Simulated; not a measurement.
System: Hg (R-3m, No. 166). Method: PBE-D4 (plane waves, PAW).

Run with plane-wave cutoff 520 eV, 20×20×20 k mesh, Fermi–Dirac smearing 0.05 eV, scalar-relativistic PAW data made under PBE.

Energies at three volumes about the minimum:

```
V (Å³/atom)  E − E_lowest (meV/atom)
-----------  -----------------------
24.805                          0.71
25.312                          0.00
25.818                          0.54
```

Problem. Fit a parabola by hand: where is the minimum, and what is the bulk modulus?

Solution. Slopes: (0.00 − 0.71)/(25.312 − 24.805) = -1.400 and (0.54 − 0.00)/(25.818 − 25.312) = 1.067 meV/Å³. Curvature E″ = 2 × (1.067 − (-1.400))/(25.818 − 24.805) = 4.871 meV/Å⁶. From the middle of the first interval, the slope vanishes at V0 = 25.0585 − (-1.400)/4.871 = 25.346 Å³/atom. B = V0 E″ = 25.346 × 4.871 meV/Å³ × 0.1602 GPa per meV/Å³ = 19.8 GPa. The full Birch–Murnaghan fit to all volumes gives V0 = 25.325 Å³/atom and B0 = 19.8 GPa.

Shape and atoms are relaxed at each volume.

Note: the relaxation could not lower the start's symmetry, so the cell can be a saddle point above a distorted one.

The program is an electronic-structure code.
